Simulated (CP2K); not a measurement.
Band structure of YCuO2 (R-3m, 4 atoms in the cell).

```yaml
crystal:
  lattice:
    - [6.02786, 0.00000, 0.00000]
    - [4.99386, 3.37586, 0.00000]
    - [4.99386, 1.52958, 3.00945]
  atoms:
    - { symbol: Y, position: [0.50000, 0.50000, 0.50000] }
    - { symbol: Cu, position: [0.00000, 0.00000, 0.00000] }
    - { symbol: O, position: [0.10644, 0.10644, 0.10644] }
    - { symbol: O, position: [0.89356, 0.89356, 0.89356] }
```

Method: LDA (Pade form), GPW, DZVP-MOLOPT-SR-GTH basis, GTH-PADE potentials (GTH_POTENTIALS) (CP2K 2026.2).

Settings: CUTOFF = 600 Ry; REL_CUTOFF = 50 Ry; KPOINTS/SCHEME = MONKHORST-PACK 6 6 6; GAMMA_CENTERED = T; XC_FUNCTIONAL = PADE; Y/BASIS_SET = DZVP-MOLOPT-SR-GTH-q11; Y/POTENTIAL = GTH-PADE-q11; Cu/BASIS_SET = DZVP-MOLOPT-SR-GTH-q11; Cu/POTENTIAL = GTH-PADE-q11; O/BASIS_SET = DZVP-MOLOPT-SR-GTH-q6; O/POTENTIAL = GTH-PADE-q6; METHOD = GPW; EPS_DEFAULT = 1e-10; EXTRAPOLATION = USE_GUESS.

The starting cell comes from a database of computed structures (which also holds hypothetical and non-ambient phases and stackings), without a prior relaxation at this level. Values carry the incompleteness of an atom-centred basis.

Q: Predict the gap along the standard path and the places of the band edges.

A: The gap along the path is 2.68 eV, direct at L to within 0.01 eV. Another conduction valley lies within 0.1 eV, so the order of the valleys is not sure.

Levels in eV from the top of the valence band on the SCF mesh, bands 14 to 18:
```
point     14     15     16     17    18
-----  -----  -----  -----  -----  ----
Γ      -0.86  -0.86  -0.79  -0.79  2.69
L      -0.58  -0.27  -0.26   0.00  2.68
Z      -0.85  -0.85  -0.07  -0.07  4.12
F      -0.71  -0.58  -0.54  -0.07  3.70
P1     -0.58  -0.54  -0.43  -0.09  3.23
P      -0.58  -0.54  -0.43  -0.09  3.23
```

Higher empty bands are left out: an atom-centred basis made for the valence describes them poorly.
